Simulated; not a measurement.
Take SrTe in the rock salt structure (space group Fm-3m, No. 225; a = 6.6067 Å) as the base. Axes: x, y, z lie along the cube axes.

It is then changed as follows: biaxial strain −3.23 %, plane normal [111], relaxed out of plane (Cartesian); in-plane vectors clamped, the third vector and the atoms free.

Levels (PAW): PBEsol (420 eV, no SOC); r2SCAN (500 eV, no SOC); HSE06 (420 eV, no SOC).

At the geometry relaxed with PBEsol, these levels gave the following band gaps, in shuffled order: (a) 1.34 eV, (b) 2.13 eV, (c) 1.82 eV.

Task: Match each gap to its level.

Result: (a) PBEsol; (b) HSE06; (c) r2SCAN.

Single points use the geometry relaxed with PBEsol. The hybrid gap comes from the SCF mesh plus the semilocal run's edge points and a few special points and is an upper bound. With Te present, leaving out spin-orbit coupling can change the band edges. No phonon test of stability was made.
